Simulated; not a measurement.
Total energies of slabs of the (111) face of silicon (12.956 Å² a face), relaxed in the 1x1 cell (so without the real face's reconstruction, and with no starting moments) at growing thickness on one mesh; they count from the potentials' own zero. For a series of one composition E(N) = N·e + 2γA once the faces are apart.

These are PBE (plane waves to 420 eV, PAW) values and carry that method's errors.

```csv
slab,atoms N,E (eV)
4 atoms,4,-2541.188
6 atoms,6,-3812.473
8 atoms,8,-5083.949
10 atoms,10,-6355.549
12 atoms,12,-7627.175
14 atoms,14,?
18 atoms,18,-11442.043
```

Q: Fit a straight line y = a·x + b by least squares to the 6 complete rows (x: atoms N; y: E (eV)).

A: the means are x̄ = 9.6666667 and ȳ = -6143.72950; Σ(x − x̄)² = 123.33 and Σ(x − x̄)(y − ȳ) = -78413.2350, so a = -635.78299 and b = ȳ − a·x̄ = 2.1727. The largest residual is 0.2288. If the faces were apart in every slab, the slope would be the bulk energy an atom and b/2A the surface energy. Here b/2A = 1.34 J/m² (1 eV/Å² = 16.02 J/m²), while the thickest slab against a separate bulk run (-635.808 eV an atom) gives 1.55 J/m². The residuals show why the fit can't be trusted for γ: they are negative at both ends and positive between, so the energies follow a curve, with the thinnest slabs not yet in the linear range.

Q: What does the line predict for the withheld row, 14 atoms, and what did the calculation give?

A: the line gives -8898.789; the calculation gave -8898.802, a miss of -0.013, far below the largest residual. That is partly luck: the residuals change sign between 12 and 18 atoms, so the line crosses the curve near this row.
